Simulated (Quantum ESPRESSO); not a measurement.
Short convergence ladders for PtAl2 (I4mm, 3 atoms in the cell)

```xyz
3
Lattice="2.0958 -2.0958 2.9639 2.0958 2.0958 2.9639 -2.0958 -2.0958 2.9639" Properties=species:S:1:pos:R:3 pbc="T T T"
Al     0.0000    -2.0958     1.4819
Al     0.0000    -6.2873     4.4458
Pt     0.0354    -0.0354     0.0000
```

Base method: PBE, PSlibrary PAW (PBE) pseudopotentials (plane waves; Quantum ESPRESSO).

Base settings: ecutwfc = 45 Ry; ecutrho = 450 Ry; occupations = smearing; smearing = gaussian; degauss = 0.0073499 Ry; potentials = {Al: Al.pbe-n-kjpaw_psl.1.0.0.UPF, Pt: Pt.pbe-n-kjpaw_psl.1.0.0.UPF}; K_POINTS = automatic 5 5 5 0 0 0; conv_thr = 1e-10 Ry.

The count of work is k-points × plane waves × bands × iterations; it is no time. 

**The k-point mesh**

The second cell is the first with its lattice scaled by 0.98.

Only quantities that move along the ladder and can be compared are tabulated.

```tsv
K_POINTS	free energy less the last step's (meV/atom)	energy of the compressed cell less the first (meV/atom)	pressure (GPa)	largest difference of a force vector from the last step's (eV/Å)	count of work / last
automatic 2 2 2 0 0 0	-0.65	9.77	-2.86	0.103	0.037
automatic 4 4 4 0 0 0	9.36	39.61	1.69	0.001	0.11
automatic 5 5 5 0 0 0	23.68	37.99	1.57	0.021	0.19
automatic 7 7 7 0 0 0	4.96	37.04	1.33	0.002	0.48
automatic 9 9 9 0 0 0	-0.79	36.36	1.21	0.006	0.80
automatic 10 10 10 0 0 0	0.00	36.82	1.29	0.000	1.0
```

Coarsest K_POINTS that holds the forces within 0.01 eV/Å: not settled: the last two steps still differ by 0.006 eV/Å, over half the tolerance, so the ladder does not show it.

Coarsest K_POINTS that holds the energy of the compressed cell less the first within 1 meV/atom of the last step, with all finer ones: automatic 7 7 7 0 0 0; the step before is off by 1.2 meV/atom.

Coarsest K_POINTS that holds the free energy within 2 meV/atom of the last step, with all finer ones: automatic 9 9 9 0 0 0; the step before is off by 5.0 meV/atom.

The energy difference between the two cells stays within 1 meV/atom of the last step's from automatic 7 7 7 0 0 0 on, the total only from automatic 9 9 9 0 0 0 on: much of the error is common to both cells and cancels.

**The k-point mesh at a smearing width of 0.05 eV**

In this ladder: degauss = 0.0036749 Ry.

Only quantities that move along the ladder and can be compared are tabulated.

```tsv
K_POINTS	free energy less the last step's (meV/atom)	pressure (GPa)	count of work / last
automatic 4 4 4 0 0 0	9.13	1.69	0.035
automatic 6 6 6 0 0 0	-5.00	1.22	0.097
automatic 9 9 9 0 0 0	-3.65	1.20	0.24
automatic 11 11 11 0 0 0	0.67	1.31	0.42
automatic 15 15 15 0 0 0	0.00	1.28	1.0
```

Coarsest K_POINTS that holds the free energy within 2 meV/atom of the last step, with all finer ones: automatic 11 11 11 0 0 0, at 0.42 of the last step's count of work; the step before is off by 3.7 meV/atom.

Coarsest K_POINTS that holds the pressure within 0.2 GPa of the last step, with all finer ones: automatic 6 6 6 0 0 0, at 0.097 of the last step's count of work; the step before is off by 0.41 GPa.

**The SCF threshold**

The mesh stays at the base's, so the ladder's end is converged at best in this setting alone.

Only quantities that move along the ladder and can be compared are tabulated.

```tsv
conv_thr	free energy less the last step's (meV/atom)	largest difference of a force vector from the last step's (eV/Å)	count of work / last
0.0073 Ry	7.99	0.033	0.18
7.3e-05 Ry	0.03	0.001	0.35
7.3e-07 Ry	0.00	0.001	0.41
7.3e-09 Ry	0.00	0.000	0.59
1e-10 Ry	0.00	0.000	0.76
7.3e-14 Ry	0.00	0.000	1.0
```

Coarsest conv_thr that holds the forces within 0.01 eV/Å of the last step, with all finer ones: 7.3e-05 Ry, at 0.35 of the last step's count of work; the step before is off by 0.033 eV/Å.

Coarsest conv_thr that holds the free energy within 2 meV/atom of the last step, with all finer ones: 7.3e-05 Ry, at 0.35 of the last step's count of work; the step before is off by 8.0 meV/atom.

On the base run: the starting cell has typed, rounded lattice constants, without a prior relaxation at this level. Its lattice was rescaled by up to half a per cent. One atom was moved a little off its site on purpose. Spin polarisation is off.
